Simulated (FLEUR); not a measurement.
Several settings converged on the (001) slab of Sc (cut from a parent of space group no. 194; 2 atoms in the cell)

```
CELL_PARAMETERS angstrom
      3.31993     0.00000     0.00000
     -1.65996     2.87514     0.00000
      0.00000     0.00000    16.64289
ATOMIC_POSITIONS crystal
  Sc 0.66667 0.33333 0.57940
  Sc 0.33333 0.66667 0.42060
```

Base method: FLEUR with PBE, all-electron FLAPW (FLEUR, film geometry), scalar-relativistic valence.

Base settings: Kmax = 3.8 1/bohr; GmaxXC = 15.2 1/bohr; xcFunctional = pbe; jspins = 1; l_soc = F; mode = hist; fermiSmearingEnergy = 0.00367493 Htr; mesh (inpgen div1-3) = 5 5 1; inpgen gamma flag = false; Gmax = 15.2 1/bohr.

**The basis cutoff**

Moved along: Gmax, GmaxXC.

The mesh stays at the base's, so the ladder's end is converged at best in this setting alone.

Only quantities that move along the ladder and can be compared are tabulated.

```tsv
Kmax	free energy less the last step's (meV/atom)	largest difference of a force vector from the last step's (eV/Å)
2.69 1/bohr	137.55	0.024
2.94 1/bohr	52.24	0.013
3.18 1/bohr	18.80	0.000
3.5 1/bohr	6.35	0.002
3.8 1/bohr	2.12	0.002
4.16 1/bohr	0.67	0.001
4.65 1/bohr	0.00	0.000
```

Coarsest Kmax that holds the free energy within 5 meV/atom of the last step, with all finer ones: 3.8 1/bohr; the step before is off by 6.3 meV/atom.

Coarsest Kmax that holds the forces within 0.01 eV/Å of the last step, with all finer ones: 3.18 1/bohr; the step before is off by 0.013 eV/Å.

**The setting dTilda**

The mesh stays at the base's, so the ladder's end is converged at best in this setting alone.

Only quantities that move along the ladder and can be compared are tabulated.

```csv
dTilda,free energy less the last step's (meV/atom),largest difference of a force vector from the last step's (eV/Å)
13.29 bohr,52.44,0.021
14.29 bohr,1.10,0.002
15.29 bohr,0.32,0.000
16.29 bohr,0.17,0.001
18.29 bohr,0.00,0.000
```

Coarsest dTilda that holds the free energy within 1 meV/atom of the last step, with all finer ones: 15.29 bohr; the step before is off by 1.1 meV/atom.

Coarsest dTilda that holds the forces within 0.01 eV/Å of the last step, with all finer ones: 14.29 bohr; the step before is off by 0.021 eV/Å.

On the base run: the starting cell has typed, rounded lattice constants, without a prior relaxation at this level. The slab is cut from that crystal, and its faces are unrelaxed. Its lattice was rescaled by up to half a per cent. Values depend on the basis (sphere radii, cutoffs, local orbitals), which need not be converged.
